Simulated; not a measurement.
A geometry from early in the relaxation of a constructed model of the (100) surface of alpha tin, top plane replaced by B dimers, 2x1 (bottom of the slab: dihydride, held).

```yaml
crystal:
  lattice:
    - [9.41436, 0.00000, 0.00000]
    - [0.00000, 4.70718, 0.00000]
    - [0.00000, 0.00000, 28.50000]
  atoms:
    - { symbol: Sn, position: [0.25000, 0.00000, 0.32793] }
    - { symbol: Sn, position: [0.75000, 0.00000, 0.32793] }
    - { symbol: Sn, position: [0.25000, 0.50000, 0.38632] }
    - { symbol: Sn, position: [0.75000, 0.50000, 0.38632] }
    - { symbol: Sn, position: [0.99928, 0.50000, 0.44421] }
    - { symbol: Sn, position: [0.50083, 0.50000, 0.44418] }
    - { symbol: Sn, position: [0.00084, 0.00000, 0.50312] }
    - { symbol: Sn, position: [0.49926, 0.00000, 0.50314] }
    - { symbol: Sn, position: [0.25053, 0.00000, 0.56000] }
    - { symbol: Sn, position: [0.75103, 0.00000, 0.56112] }
    - { symbol: Sn, position: [0.24766, 0.50000, 0.62011] }
    - { symbol: Sn, position: [0.74968, 0.50000, 0.62037] }
    - { symbol: Sn, position: [0.01224, 0.50000, 0.68239] }
    - { symbol: Sn, position: [0.49075, 0.50000, 0.68126] }
    - { symbol: B, position: [0.15781, 0.00000, 0.70478] }
    - { symbol: B, position: [0.34010, 0.00000, 0.68470] }
    - { symbol: H, position: [0.39362, 0.00000, 0.28839] }
    - { symbol: H, position: [0.10638, 0.00000, 0.28839] }
    - { symbol: H, position: [0.89362, 0.00000, 0.28839] }
    - { symbol: H, position: [0.60638, 0.00000, 0.28839] }
```

Set-up: 20 atoms, 12.1 Å thick at the start with caps and adatoms (thin: gaps and levels are the slab's own); mesh 3x6x1; 0.025 eV smearing; dipole correction on; one frame; symmetry of the start imposed; no spin (no spin-polarised run to compare, though such a face may carry moments), no spin-orbit, no U.

Problem. Which of the free atoms feel forces over three tenths of the largest with PBE, and what are they? Held atoms (counted from 1): 1, 2, 3, 4, 17, 18, 19, 20.

Solution. 

```
atom  Fx (eV/Å)    Fy     Fz
----  ---------  ----  -----
B15        0.99  0.00  -1.51
B16       -1.19  0.00   0.65
Sn13       0.55  0.00   0.61
Sn14      -0.39  0.00   0.40
```
